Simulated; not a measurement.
**W vacancy + Co on the W site (V_W+Co_W) in bcc W**

Level of theory: PBE, PAW (plane waves to 420 eV). Cell and caveats: 54-site cell; 4×4×4 shifted k-points; start: the W site; W 2.76 Å away; no spin–orbit coupling; no Hubbard U; not converged in cell size; the relaxation kept the symmetry of the starting site; relaxed from one start, so a lower configuration may exist.

Neighbours after relaxation, in Å: of the emptied site: W 2.71, W 2.71, W 2.71, W 2.72, W 2.72, W 2.72, W 2.74, Co 2.78 (the shell may go on); of the Co atom: W 2.72, W 2.72, W 2.72, W 2.73, W 2.74, W 2.74, W 2.74.

Formation energies E_f are those of the neutral cell. Chemical conditions: host crystal and elements as references (Δμ(W) = 0.00 eV, Δμ(Co) = 0.00 eV; Co taken from its element, since no compound that bounds it was computed at this level; only phases computed here count, gases as isolated molecules at 0 K). Reference phases: Co: hcp Co, ferromagnetic, W: bcc W.

The name describes the start; the neighbours show where the atoms ended.

| charge | moment (μB) | largest move off a lattice site (Å) | E_f, host crystal and elements as references (eV) |
|---|---|---|---|
| 0 | 1.91 | 0.05 | 4.02 |

The host is a metal, so the total moment needn't be a whole number, and the defect has no charge transition levels in a gap.

All states together cost around 3 core-hours (rough).
